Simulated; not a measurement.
Rutile RuO2: cohesive energy by level of theory

No measured value is used here.

```
level (code)     value (eV/atom)  cell (Å³/atom)
---------------  ---------------  --------------
LDA                6.86           10.04
PBE                5.36           10.64
PBEsol             5.96           10.28
r²SCAN             5.18           10.39
HSE06              4.56           10.21
PBE0               4.54           10.22
```

HSE06, PBE0: the run has no spin polarisation, so it can have missed a magnetic state. HSE06, PBE0: the free atom's electronic state is in doubt. Each level is taken at its own relaxed cell. Cutoffs and k meshes differ between the levels. The program's density-functional and Hartree–Fock values are scalar-relativistic unless marked +SOC, with PAW data made under PBE.

The program is a first-principles code.
